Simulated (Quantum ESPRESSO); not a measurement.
Worked example: self-consistent single point of Ta3N5 (Pnma, 32 atoms in the cell) in Quantum ESPRESSO

Level of theory: PBEsol, GBRV 1.5 ultrasoft (PBESOL) pseudopotentials (plane waves; Quantum ESPRESSO 7.5).

The input file:

```fortran
&control
   calculation = 'scf',
   outdir = './out',
   pseudo_dir = './',
   verbosity = 'high',
   tprnfor = .true.,
   tstress = .true.,
/
&system
   ibrav = 0,
   celldm(1) = 17.556799138,
   nat = 32,
   ntyp = 2,
   ecutwfc = 40,
   ecutrho = 320,
   occupations = 'smearing',
   smearing = 'methfessel-paxton',
   degauss = 0.0073499,
/
&electrons
   conv_thr = 1.0e-11,
   mixing_beta = 0.3,
/
ATOMIC_SPECIES
Ta   180.9479  ta_pbesol_v1.uspp.F.UPF
N     14.0070  n_pbesol_v1.2.uspp.F.UPF
CELL_PARAMETERS alat
   1.000000000     0.000000000     0.000000000
   0.000000000     0.643805423     0.000000000
   0.000000000     0.000000000     0.600689962
ATOMIC_POSITIONS crystal
Ta    0.679030000    0.498530000    0.502900000
Ta    0.320970000    0.501470000    0.497100000
Ta    0.820970000    0.501470000    0.002900000
Ta    0.179030000    0.498530000    0.997100000
Ta    0.179030000    0.001470000    0.997100000
Ta    0.820970000    0.998530000    0.002900000
Ta    0.320970000    0.998530000    0.497100000
Ta    0.679030000    0.001470000    0.502900000
Ta    0.500130000    0.750000000    0.074980000
Ta    0.499870000    0.250000000    0.925020000
Ta    0.999870000    0.250000000    0.574980000
Ta    0.000130000    0.750000000    0.425020000
N     0.388830000    0.972750000    0.850970000
N     0.611170000    0.027250000    0.149030000
N     0.111170000    0.027250000    0.350970000
N     0.888830000    0.972750000    0.649030000
N     0.888830000    0.527250000    0.649030000
N     0.111170000    0.472750000    0.350970000
N     0.611170000    0.472750000    0.149030000
N     0.388830000    0.527250000    0.850970000
N     0.292000000    0.750000000    0.209360000
N     0.708000000    0.250000000    0.790640000
N     0.208000000    0.250000000    0.709360000
N     0.792000000    0.750000000    0.290640000
N     0.499130000    0.750000000    0.454540000
N     0.500870000    0.250000000    0.545460000
N     0.000870000    0.250000000    0.954540000
N     0.999130000    0.750000000    0.045460000
N     0.682020000    0.750000000    0.800850000
N     0.317980000    0.250000000    0.199150000
N     0.817980000    0.250000000    0.300850000
N     0.182020000    0.750000000    0.699150000
K_POINTS automatic
2 3 3  0 0 0
```

The program printed (abridged):

```
     Message from routine setup:
     using ibrav=0 with symmetry is DISCOURAGED, use correct ibrav instead
     G-vector sticks info
     --------------------
     sticks:   dense  smooth     PW     G-vecs:    dense   smooth      PW
     Sum        5055    2531    695               202215    71557   10393

     bravais-lattice index     =            0
     lattice parameter (alat)  =      17.5568  a.u.
     unit-cell volume          =    2092.8641 (a.u.)^3
     number of atoms/cell      =           32
     number of atomic types    =            2
     number of electrons       =       256.00
     number of Kohn-Sham states=          154
     kinetic-energy cutoff     =      40.0000  Ry
     charge density cutoff     =     320.0000  Ry
     scf convergence threshold =      1.0E-11
     mixing beta               =       0.3000
     number of iterations used =            8  plain     mixing
     Exchange-correlation= SLA  PW   PSX  PSC
                           (   1   4  10   8   0   0   0)

     crystal axes: (cart. coord. in units of alat)
               a(1) = (   1.000000   0.000000   0.000000 )
               a(2) = (   0.000000   0.643805   0.000000 )
               a(3) = (   0.000000   0.000000   0.600690 )

     reciprocal axes: (cart. coord. in units 2 pi/alat)
               b(1) = (  1.000000  0.000000  0.000000 )
               b(2) = (  0.000000  1.553264  0.000000 )
               b(3) = (  0.000000  0.000000  1.664752 )

     ./ta_pbesol_v1.uspp.F.UPF
     Pseudo is Ultrasoft + core correction, Zval = 13.0
     Using radial grid of  921 points,  7 beta functions with:
     Q(r) pseudized with  6 coefficients,  rinner =    1.300   1.300   1.300
                                                       1.300   1.300   1.300
                                                       1.300

     ./n_pbesol_v1.2.uspp.F.UPF
     Pseudo is Ultrasoft + core correction, Zval =  5.0
   [... lines left out ...]
        30        N      tau(  30) = (  0.3179800  0.2500000  0.1991500  )
        31        N      tau(  31) = (  0.8179800  0.2500000  0.3008500  )
        32        N      tau(  32) = (  0.1820200  0.7500000  0.6991500  )

     number of k points=     8  Methfessel-Paxton smearing, width (Ry)=  0.0073
                       cart. coord. in units 2pi/alat
        k(    1) = (   0.0000000   0.0000000   0.0000000), wk =   0.1111111
        k(    2) = (   0.0000000   0.0000000   0.5549174), wk =   0.2222222
        k(    3) = (   0.0000000   0.5177548   0.0000000), wk =   0.2222222
        k(    4) = (   0.0000000   0.5177548   0.5549174), wk =   0.4444444
        k(    5) = (  -0.5000000   0.0000000   0.0000000), wk =   0.1111111
        k(    6) = (  -0.5000000   0.0000000   0.5549174), wk =   0.2222222
        k(    7) = (  -0.5000000   0.5177548   0.0000000), wk =   0.2222222
        k(    8) = (  -0.5000000   0.5177548   0.5549174), wk =   0.4444444

     Dense  grid:   202215 G-vectors     FFT dimensions: ( 100,  72,  64)

     Smooth grid:    71557 G-vectors     FFT dimensions: (  72,  48,  48)

     Initial potential from superposition of free atoms

     starting charge     255.9876, renormalised to     256.0000

     negative rho (up, down):  1.124E+00 0.000E+00
     Self-consistent Calculation

     iteration #  1     ecut=    40.00 Ry     beta= 0.30
     Davidson diagonalization with overlap

---- Real-time Memory Report at c_bands before calling an iterative solver
          1240 MiB given to the printing process from OS
           362 MiB allocation reported by mallinfo(arena+hblkhd)
------------------
     ethr =  1.00E-02,  avg # of iterations =  2.0

     negative rho (up, down):  1.139E+00 0.000E+00

     total energy              =   -2102.75928448 Ry
     estimated scf accuracy    <      13.60280247 Ry

     iteration #  2     ecut=    40.00 Ry     beta= 0.30
     Davidson diagonalization with overlap

---- Real-time Memory Report at c_bands before calling an iterative solver
          1511 MiB given to the printing process from OS
           377 MiB allocation reported by mallinfo(arena+hblkhd)
------------------
     ethr =  5.31E-03,  avg # of iterations =  2.0

     negative rho (up, down):  1.154E+00 0.000E+00

     total energy              =   -2105.10780196 Ry
   [... lines left out ...]
     estimated scf accuracy    <       0.34821237 Ry

   [... 13 blocks of this kind left out ...]

     iteration # 17     ecut=    40.00 Ry     beta= 0.30
     Davidson diagonalization with overlap

---- Real-time Memory Report at c_bands before calling an iterative solver
          1536 MiB given to the printing process from OS
           395 MiB allocation reported by mallinfo(arena+hblkhd)
------------------
     ethr =  1.00E-13,  avg # of iterations =  2.1

     negative rho (up, down):  1.185E+00 0.000E+00

     total energy              =   -2105.28037090 Ry
     estimated scf accuracy    <          2.6E-11 Ry

     iteration # 18     ecut=    40.00 Ry     beta= 0.30
     Davidson diagonalization with overlap

---- Real-time Memory Report at c_bands before calling an iterative solver
          1536 MiB given to the printing process from OS
           395 MiB allocation reported by mallinfo(arena+hblkhd)
------------------
     ethr =  1.00E-13,  avg # of iterations =  1.0

     negative rho (up, down):  1.185E+00 0.000E+00
     End of self-consistent calculation

          k = 0.0000 0.0000 0.0000 (  8973 PWs)   bands (ev):

   -50.8877 -50.8839 -50.8665 -50.8629 -50.8573 -50.8538 -50.8368 -50.8333
   -50.0295 -50.0293 -50.0088 -50.0088 -17.8202 -17.8093 -17.6969 -17.6660
   -17.6237 -17.6080 -17.5703 -17.5569 -17.5166 -17.4475 -17.4222 -17.4176
   [... 17 lines left out ...]

     occupation numbers
     1.0000   1.0000   1.0000   1.0000   1.0000   1.0000   1.0000   1.0000
     1.0000   1.0000   1.0000   1.0000   1.0000   1.0000   1.0000   1.0000
     1.0000   1.0000   1.0000   1.0000   1.0000   1.0000   1.0000   1.0000
   [... 17 lines left out ...]

          k = 0.0000 0.0000 0.5549 (  8925 PWs)   bands (ev):

   -50.8824 -50.8787 -50.8718 -50.8682 -50.8522 -50.8487 -50.8419 -50.8384
   -50.0296 -50.0295 -50.0088 -50.0088 -17.7868 -17.7729 -17.7267 -17.6999
   -17.5967 -17.5785 -17.5593 -17.5490 -17.5044 -17.4848 -17.4763 -17.3990
   [... 17 lines left out ...]

     occupation numbers
     1.0000   1.0000   1.0000   1.0000   1.0000   1.0000   1.0000   1.0000
     1.0000   1.0000   1.0000   1.0000   1.0000   1.0000   1.0000   1.0000
     1.0000   1.0000   1.0000   1.0000   1.0000   1.0000   1.0000   1.0000
   [... 17 lines left out ...]

   [... 6 blocks of this kind left out ...]

     the Fermi energy is    17.7494 ev

!    total energy              =   -2105.28037090 Ry
     estimated scf accuracy    <          3.3E-12 Ry
     smearing contrib. (-TS)   =       0.00010996 Ry
     internal energy E=F+TS    =   -2105.28048086 Ry

     The total energy is F=E-TS. E is the sum of the following terms:
     one-electron contribution =     -90.89069806 Ry
     hartree contribution      =     213.42468641 Ry
     xc contribution           =    -612.46400581 Ry
     ewald contribution        =   -1615.35046340 Ry

     convergence has been achieved in  18 iterations

     negative rho (up, down):  1.185E+00 0.000E+00

     Forces acting on atoms (cartesian axes, Ry/au):

     atom    1 type  1   force =    -0.00423308    0.00061586    0.00395417
     atom    2 type  1   force =     0.00423308   -0.00061586   -0.00395417
     atom    3 type  1   force =     0.00423308   -0.00061586    0.00395417
     atom    4 type  1   force =    -0.00423308    0.00061586   -0.00395417
     atom    5 type  1   force =    -0.00423308   -0.00061586   -0.00395417
     atom    6 type  1   force =     0.00423308    0.00061586    0.00395417
   [... 21 lines left out ...]
     atom   28 type  2   force =     0.00250642    0.00000000   -0.00656520
     atom   29 type  2   force =     0.00212766    0.00000000   -0.00030184
     atom   30 type  2   force =    -0.00212766    0.00000000    0.00030184
     atom   31 type  2   force =    -0.00212766    0.00000000   -0.00030184
     atom   32 type  2   force =     0.00212766    0.00000000    0.00030184

     Total force =     0.037697     Total SCF correction =     0.000003

     negative rho (up, down):  1.185E+00 0.000E+00
          total   stress  (Ry/bohr**3)                   (kbar)     P=       31.89
   0.00020955   0.00000000   0.00000000           30.83        0.00        0.00
   0.00000000   0.00020637   0.00000000            0.00       30.36        0.00
   0.00000000   0.00000000   0.00023447            0.00        0.00       34.49

   JOB DONE.
```

The run converged in 18 iterations.

The starting cell comes from a database of computed structures (which also holds hypothetical and non-ambient phases and stackings), without a prior relaxation at this level. Its lattice was rescaled by a random factor within 2.5 % of one. Spin polarisation is off. With a pressure of about 3 GPa the cell is away from its equilibrium volume at this level.

Cost on one core of a shared machine: roughly 10 min.
